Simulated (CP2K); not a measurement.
CP2K run on Cu₂WSe₄ (I-42m, 7 atoms in the cell): self-consistent single point.

Level of theory: PBEsol, GPW, DZVP-MOLOPT-SR-GTH basis, GTH-PBE potentials (GTH_POTENTIALS) run with CP2K.

```yaml
crystal:
  lattice:
    - [6.84786, 0.00000, 0.00000]
    - [2.33334, 6.43807, 0.00000]
    - [-4.59060, -3.21903, 3.93159]
  atoms:
    - { symbol: Cu, position: [0.00000, 0.50000, 0.50000] }
    - { symbol: Cu, position: [0.50000, 0.00000, 0.50000] }
    - { symbol: W, position: [0.00000, 0.00000, 0.00000] }
    - { symbol: Se, position: [0.88287, 0.36733, 0.00000] }
    - { symbol: Se, position: [0.63267, 0.63267, 0.51554] }
    - { symbol: Se, position: [0.36733, 0.88287, 0.00000] }
    - { symbol: Se, position: [0.11713, 0.11713, 0.48446] }
```

Reference input (self-consistent single point, DFT PBEsol, GPW, DZVP-MOLOPT-SR-GTH basis, GTH-PBE potentials (GTH_POTENTIALS)): CUTOFF = 600 Ry; REL_CUTOFF = 50 Ry; SMEAR/METHOD = FERMI_DIRAC; ELECTRONIC_TEMPERATURE = 116.05 K; KPOINTS/SCHEME = MONKHORST-PACK 3 3 3; XC_FUNCTIONAL = PBE:PBESOL; Cu/BASIS_SET = DZVP-MOLOPT-SR-GTH-q11; Cu/POTENTIAL = GTH-PBE-q11; W/BASIS_SET = DZVP-MOLOPT-SR-GTH-q14; W/POTENTIAL = GTH-PBE-q14; Se/BASIS_SET = DZVP-MOLOPT-SR-GTH-q6; Se/POTENTIAL = GTH-PBE-q6. This run's input differs from it in these lines:

```diff
@@ -39,3 +39,3 @@
     &KPOINTS
-      SCHEME MONKHORST-PACK 3 3 3
+      SCHEME MONKHORST-PACK 7 7 7
     &END KPOINTS
```

The program printed (abridged):

```
 SCF WAVEFUNCTION OPTIMIZATION

  Step     Update method      Time    Convergence         Total energy    Change
     1 NoMix/Diag. 0.30E+00      -     1.59347203      -202.2873006491 -2.02E+02
     2 Broy./Diag. 0.30E+00      -     0.39218933      -205.6222293257 -3.33E+00
     3 Broy./Diag. 0.30E+00      -     0.15753643      -200.5209941704  5.10E+00
     4 Broy./Diag. 0.30E+00      -     0.04601767      -201.3120389108 -7.91E-01
     5 Broy./Diag. 0.30E+00      -     0.05609637      -201.8964785462 -5.84E-01
     6 Broy./Diag. 0.30E+00      -     0.04430734      -202.2041167926 -3.08E-01
   [... 7 lines left out ...]
    14 Broy./Diag. 0.30E+00      -     0.00000144      -201.8843274121 -1.30E-04
    15 Broy./Diag. 0.30E+00      -     0.00000073      -201.8843348994 -7.49E-06
    16 Broy./Diag. 0.30E+00      -     0.00000043      -201.8843434510 -8.55E-06
    17 Broy./Diag. 0.30E+00      -     0.00000002      -201.8843409836  2.47E-06
  *** SCF run converged in    17 steps ***

  Overlap energy of the core charge distribution:               0.00000019550163
  Self energy of the core charge distribution:               -310.84580203918642
  Core Hamiltonian energy:                                     83.28538503095618
  Hartree energy:                                              56.67755226294054
  Exchange-correlation energy:                                -31.00147643379076
  Electronic entropic energy:                                  -0.00000000000000
  Fermi energy:                                                 0.13562759896082

  Total energy:                                              -201.88434098357885
  Total energy (extrapolated to T->0):                       -201.88434098357885

   [... lines left out ...]

 STRESS| Analytical stress tensor [bar]
 STRESS|                        x                   y                   z
 STRESS|      x        7.59625584333E+03   3.56557464395E+03  -2.39007956306E-01
 STRESS|      y        3.56557464395E+03   5.01176373503E+03  -1.79237305455E-01
 STRESS|      z       -2.39007956306E-01  -1.79237305455E-01   2.51167306654E+03
 STRESS| 1/3 Trace                                             5.03989754830E+03
```

The run converged in 17 iterations. Against the reference run the free energy hardly moves (within 1 meV/atom), the pressure stays at 0.50 GPa, the largest force hardly changes (0.352 to 0.350 eV/Å) and the gap on the mesh goes from 1.629 to 1.362 eV.

The starting cell comes from a database of computed structures (which also holds hypothetical and non-ambient phases and stackings), without a prior relaxation at this level. Spin-orbit coupling is off. Values carry the incompleteness of an atom-centred basis. The potentials were made for another functional than the one used.

Cost on one core of a shared machine: roughly 3 min.
